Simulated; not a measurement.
## Several settings converged on a single layer of Te2Mo (P-6m2, 3 atoms in the cell, vacuum along c)

```xyz
3
Lattice="3.5495 0.0000 0.0000 -1.7748 3.0740 0.0000 0.0000 0.0000 17.4715" Properties=species:S:1:pos:R:3 pbc="T T T"
Te     0.0000     2.0493    15.6870
Te     0.0000     2.0493     1.7845
Mo     0.0000     0.0000     0.0000
```

Base method: LDA (PW92), default PAW files made with PBE (plane waves).

Base settings: basis.ecutwfc = 420 eV; kpoints.mp_grid.grid = 8 8 2; hamiltonian.xc = lda; hamiltonian.pseudopotentials = {kind: paw} (the program's default PAW files); scf.occupations.method = fermi_dirac; scf.occupations.width = 0.02 eV.

**Zone-centre phonons against the cutoff**

In this ladder: scf.occupations.method = fixed; scf.occupations.width = default; phonons.method = dfpt; phonons.dielectric = true; phonons.rigid_motions = translations.

The mesh stays at the base's, so the ladder's end is converged at best in this setting alone.

Frequencies are those of the unrelaxed cell, without the LO-TO term of polar crystals.

Only quantities that move along the ladder and can be compared are tabulated.

ε∞ and Born charges come from denser meshes that the program picks itself. The mean ε∞ is that of the whole cell with its vacuum, so it depends on the cell's height and is no constant of the layer or of bulk Te2Mo.

| basis.ecutwfc | highest zone-centre frequency (cm⁻¹) | lowest optical frequency (cm⁻¹) | largest Born charge (magnitude of the mean of the diagonal, sign dropped) (e) | mean ε∞ |
|---|---|---|---|---|
| 210 eV | 266.6 | 101.8 | 2.040 | 6.042 |
| 250 eV | 279.6 | 111.5 | 2.207 | 6.109 |
| 295 eV | 289.0 | 116.2 | 2.226 | 6.135 |
| 420 eV | 287.6 | 115.7 | 2.222 | 6.139 |
| 630 eV | 287.6 | 115.7 | 2.222 | 6.139 |

Coarsest basis.ecutwfc that holds the highest zone-centre frequency within 1 cm⁻¹ of the last step, with all finer ones: 420 eV; the step before is off by 1.4 cm⁻¹.

Coarsest basis.ecutwfc that holds the lowest optical frequency within 5 cm⁻¹ of the last step, with all finer ones: 250 eV; the step before is off by 14 cm⁻¹.

Coarsest basis.ecutwfc that holds the largest Born charge (mean of the diagonal) within 0.01 e of the last step, with all finer ones: 295 eV; the step before is off by 0.015 e.

**Zone-centre phonons against the mesh**

In this ladder: scf.occupations.method = fixed; scf.occupations.width = default; phonons.method = dfpt; phonons.dielectric = true; phonons.rigid_motions = translations.

Frequencies are those of the unrelaxed cell, without the LO-TO term of polar crystals.

Only quantities that move along the ladder and can be compared are tabulated.

| kpoints.mp_grid.grid | highest zone-centre frequency (cm⁻¹) | lowest optical frequency (cm⁻¹) |
|---|---|---|
| 3 3 1 | 284.0 | 118.5 |
| 4 4 1 | 285.6 | 115.7 |
| 5 5 1 | 287.8 | 116.0 |
| 13 13 3 | 287.6 | 115.7 |
| 16 16 3 | 287.6 | 115.7 |

Coarsest kpoints.mp_grid.grid that holds the highest zone-centre frequency within 1 cm⁻¹ of the last step, with all finer ones: 5 5 1; the step before is off by 1.9 cm⁻¹.

Coarsest kpoints.mp_grid.grid that holds the lowest optical frequency within 1 cm⁻¹ of the last step, with all finer ones: 4 4 1; the step before is off by 2.8 cm⁻¹.

On the base run: the starting cell comes from a database of computed structures (which also holds hypothetical and non-ambient phases and stackings), without a prior relaxation at this level. Its lattice was rescaled by up to half a per cent. Spin polarisation is off.

Keys are those of the program.
